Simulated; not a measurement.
The reference is PbSe in the rock salt structure (space group Fm-3m, No. 225).

```yaml
crystal:
  lattice:
    - [0.00000, 3.10888, 3.10888]
    - [3.10888, 0.00000, 3.10888]
    - [3.10888, 3.10888, 0.00000]
  atoms:
    - { symbol: Se, position: [0.00000, 0.00000, 0.00000] }
    - { symbol: Pb, position: [0.50000, 0.50000, 0.50000] }
```

Cartesian axes are those of the cell as printed.

Method: DFT with PBE, PAW potentials and a 420 eV plane-wave cutoff, no spin-orbit coupling.

Strains are applied to the cell and any free atomic positions relax; under biaxial strain the out-of-plane vector relaxes too.

One change was made to it. Results:

```tsv
quantity	base	after
band gap	0.43 eV	0.20 eV
pressure (mean of the normal stresses, compression positive)	-0.01 GPa	1.12 GPa
```

Task: Which of these changes matches the shifts?
A) uniaxial strain ε_yy = +2.99 %
B) strain tensor (xx, yy, zz, yz, xz, xy) = (−2.65, −0.32, +0.99, +0.55, −0.41, −1.10) %
C) uniaxial strain ε_zz = −4.07 %
D) isotropic strain +0.57 %
E) biaxial strain −1.56 %, plane normal [001], relaxed out of plane

Result: B, strain tensor (xx, yy, zz, yz, xz, xy) = (−2.65, −0.32, +0.99, +0.55, −0.41, −1.10) %. For comparison, the band gap in the other runs: uniaxial strain ε_yy = +2.99 % gives 0.50 eV; uniaxial strain ε_zz = −4.07 % gives 0.25 eV; isotropic strain +0.57 % gives 0.48 eV; biaxial strain −1.56 %, plane normal [001], relaxed out of plane gives 0.34 eV.

Spin-orbit coupling, missing from the scalar runs, can matter with Pb. No phonon test of stability was made. The zero or small gap of PbSe under strain tensor (xx, yy, zz, yz, xz, xy) = (−2.65, −0.32, +0.99, +0.55, −0.41, −1.10) % and PbSe under uniaxial strain ε_zz = −4.07 % can change with the level of theory.
